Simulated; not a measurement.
## MgS, response to strain

Start from MgS in the rock salt structure (space group Fm-3m, No. 225; a = 5.230 Å). Axes: x, y, z lie along the cube axes.

Strains are applied to the cell and any free atomic positions relax; under biaxial strain the out-of-plane vector relaxes too; under stress the whole cell relaxes.

Computed with PBE/PAW, no SOC.

Candidates:
(a) biaxial strain −0.27 %, plane normal [110], relaxed out of plane
(b) isotropic strain −2.62 %
(c) isotropic strain +0.81 %
(d) uniaxial strain ε_xx = +4.29 %
(e) uniaxial stress, 5 GPa tension along x

For the base:

```
Item        Value
--------  -------
Band gap  2.76 eV
```

Order them by band gap, highest first.

(b) isotropic strain −2.62 % (2.92 eV), (a) biaxial strain −0.27 %, plane normal [110], relaxed out of plane (2.74 eV), (c) isotropic strain +0.81 % (2.71 eV), (d) uniaxial strain ε_xx = +4.29 % (2.51 eV), (e) uniaxial stress, 5 GPa tension along x (2.45 eV)

Stability under load was not tested beyond the relaxation.
